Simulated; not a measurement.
Worked example: self-consistent single point of AlH2Pb3OF9 (P1, 32 atoms in the cell) in the unnamed code.

Method of the run: LDA (PW92), default PAW files made with PBE (plane waves; the unnamed code).

The change in words: lattice scaled by 0.985; basis.ecutwfc: 30.9 Ry → 18.4 Ry. Reference geometry:
```
AlH2Pb3OF9
1.0
    5.66370     0.00000     0.00000
   -0.06992     5.86548     0.00000
   -0.89062    -1.93787    12.52380
Pb Al F O H
6 2 18 2 4
Direct
  0.30899   0.11889   0.36473
  0.69640   0.88104   0.63091
  0.75579   0.04810   0.11782
  0.24300   0.94578   0.87954
  0.28083   0.51603   0.11973
  0.73243   0.49369   0.88428
  0.79839   0.61771   0.30952
  0.21114   0.38609   0.68646
  0.03617   0.77908   0.27324
  0.95681   0.23581   0.73223
  0.72229   0.51592   0.16524
  0.26782   0.49138   0.83490
  0.85334   0.71658   0.44419
  0.15443   0.27055   0.55524
  0.52374   0.47693   0.32969
  0.47147   0.51600   0.67500
  0.61399   0.86573   0.28185
  0.38077   0.13058   0.71392
  0.95915   0.35725   0.31450
  0.02498   0.63451   0.68251
  0.48777   0.24438   0.99799
  0.49174   0.75447   0.00646
  0.00767   0.24609   0.99588
  0.99682   0.74917   0.00731
  0.30140   0.13375   0.17439
  0.69897   0.88172   0.82758
  0.65774   0.22060   0.51088
  0.34298   0.78037   0.49039
  0.60377   0.33982   0.55541
  0.41419   0.65087   0.44185
  0.81869   0.25478   0.50462
  0.18629   0.74633   0.49176
```

Reference input (self-consistent single point, DFT, LDA (PW92), plane waves, default PAW files made with PBE): basis.ecutwfc = 30.9 Ry; kpoints.mp_grid.grid = 3 3 2; hamiltonian.xc = lda; hamiltonian.pseudopotentials = {kind: paw} (the program's default PAW files); scf.occupations.method = fermi_dirac; scf.occupations.width = 0.0073 Ry. This run's input differs from it in these lines:

Unnamed-code input:
```diff
@@ -2,5 +2,5 @@
   lattice:
-    - [5.663700, 0.000000, 0.000000]
-    - [-0.069923, 5.865483, 0.000000]
-    - [-0.890617, -1.937866, 12.523803]
+    - [5.578744, 0.000000, 0.000000]
+    - [-0.068874, 5.777501, 0.000000]
+    - [-0.877258, -1.908798, 12.335946]
   atoms:
@@ -39,3 +39,3 @@
 basis:
-  ecutwfc: 30.9 Ry
+  ecutwfc: 18.4 Ry
 kpoints:
```

The program printed (abridged):

```
SCF iter   1: F=—  HF=-86064.586797 eV  |F-HF|=—  |Δ(HF+E_count)|=         —  Δρ=9.71e-2  dr2=1.36e1  ethr=1.77e-3  ⟨swp⟩=6.1  Hψ=6022  notcnv=0  defer=84
all-band conjugate gradients solve this SCF's bands
preconditioner: auto → Resta (q_TF=auto, 2.494 Å⁻¹)
SCF iter   2: F=—  HF=-86059.746258 eV  |F-HF|=—  |Δ(HF+E_count)|=    4.84e0  Δρ=2.29e-2  dr2=8.11e-1  ethr=1.77e-3  ⟨swp⟩=2.0  Hψ=2957  notcnv=0  defer=233
   [... lines left out ...]
SCF iter   7: F=—  HF=-86059.522601 eV  |F-HF|=—  |Δ(HF+E_count)|=   4.47e-5  Δρ=6.34e-5  dr2=1.01e-5  ethr=6.92e-8  ⟨swp⟩=2.0  Hψ=2237  notcnv=0  defer=233
SCF iter   8: F=—  HF=-86059.522596 eV  |F-HF|=—  |Δ(HF+E_count)|=   4.84e-6  Δρ=2.20e-5  dr2=1.60e-6  ethr=4.37e-9  ⟨swp⟩=2.6  Hψ=2677  notcnv=0  defer=233
SCF iter   9: F=—  HF=-86059.522596 eV  |F-HF|=—  |Δ(HF+E_count)|=   2.61e-7  Δρ=1.06e-5  dr2=3.72e-7  ethr=6.89e-10  ⟨swp⟩=2.6  Hψ=2371  notcnv=0  defer=233
SCF iter  10: F=-86059.522595 eV  HF=-86059.522596 eV  |F-HF|=1.48e-8  |Δ(HF+E_count)|=   5.72e-8  Δρ=3.04e-6  dr2=2.98e-8  ethr=4.31e-11  ⟨swp⟩=14.1  Hψ=8675  notcnv=0
SCF 1 converged in 10 iterations: F = -86059.522595 eV  dr2 = 2.98e-8
Free energy (F): -86059.522595 eV
Internal energy: -86059.522595 eV  (E = F + TS)
E sigma→0 (E₀):  -86059.522595 eV
Fermi energy:    7.129350 eV
--- Forces (eV/Å), atoms counted from 1 ---
  atom   1  Pb    -0.05046357    -0.06723767    -0.84820615
  atom   2  Pb     0.00578244     0.20811491     1.11584045
  atom   3  Pb     0.23051378     0.13419567    -0.09798311
  atom   4  Pb    -0.20083627     0.22638782     0.00222598
  atom   5  Pb    -0.16295966    -0.30491878    -0.04598044
   [... 23 lines left out ...]
  atom  29  H     -2.34567711     3.61527021     3.72963284
  atom  30  H     -0.19575329     0.23196783    -0.27415707
  atom  31  H      2.72605524     0.55124374    -0.34040943
  atom  32  H     -4.88581939    -1.18506278     0.15664764
--- Stress (GPa, compression-positive) ---
        4.481688       1.615069      -0.846897
        1.615069       2.027053       0.698856
       -0.846897       0.698856       2.646921
  P = ⅓ Tr σ = 3.0519 GPa (30.519 kbar)
  The stress holds the Pulay correction. Without it, at fixed plane waves, as pw.x and ABINIT print it: P = -116.9532 GPa
```

The run converged in 10 iterations. Against the reference run the free energy rises by 1.94 eV/atom, the pressure goes from -2.74 to 3.05 GPa, the largest force goes from 5.153 to 5.699 eV/Å and the gap on the mesh goes from 4.857 to 4.940 eV.

The starting cell comes from a database of published, mostly measured structures (it also holds non-ambient and calculated ones), without a prior relaxation at this level. Its atoms were displaced at random from the sites of space group no. 2. For this run, on top of that: lattice scaled by 0.985. Spin-orbit coupling is off. Forces in this geometry exceed 1 eV/Å. The unnamed code's pressure includes its estimate of the finite-basis (Pulay) stress. Without the estimate this run gives -116.95 GPa. The cutoff lies below the one recommended for these files: nearly all of the rise in energy is basis-set error, not the cost of compression, and the corrected pressure is only rough, since it is a small remainder after a very large Pulay correction.
